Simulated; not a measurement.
An input (r2SCAN, PAW, cutoff 500 eV, without spin-orbit coupling):

Input:
```yaml
crystal:
  lattice:
    - [3.9706033431, 0, 0]
    - [0, 3.9706033431, 0]
    - [0, 0, 4.2061724813]
  atoms:
    - { symbol: Hf, position: [0.5, 0.5, 0.5] }
    - { symbol: Pb, position: [0, 0, 0] }
    - { symbol: O, position: [0, 0.5, 0.5] }
    - { symbol: O, position: [0.5, 0, 0.5] }
    - { symbol: O, position: [0.5, 0.5, 0] }
basis: { ecutwfc: 500, ecutrho_ratio: 4, xc_grid: 4, fft_grid_basis: typed }
kpoints: { mp_grid: { grid: [8, 8, 8] } }
hamiltonian:
  xc: r2scan
  dispersion: none
  pseudopotentials: { kind: paw }
scf: { occupations: { method: fermi_dirac, width: 0.05 }, convergence: { dr2_threshold: 0.0000000005 } }
output: { forces: true, stress: true }
checkpoint: { write: state.ck, write_every: 1000 }
```

Task: Which symmetry and how many k-points will the program report, and about how many plane waves at Γ?

Result: Space group P4/mmm (ITA 123) with 16 operations, k-points 75 of 512, and 1679 plane waves at Γ.

Task: And the final pressure?

Result: 13.79 GPa (compression positive).

Single points use the geometry relaxed with PBEsol. The cells carry an imposed strain or load. Whether these cells are dynamically stable was not tested. The cell was made from HfPbO3 in the cubic perovskite structure (space group Pm-3m, No. 221; a cell from a computed database, its experimental status unchecked) by this change: biaxial strain −3.60 %, plane normal [001], relaxed out of plane. Many cubic perovskites are stable only at high temperature; tilts and polar distortions were not tested.
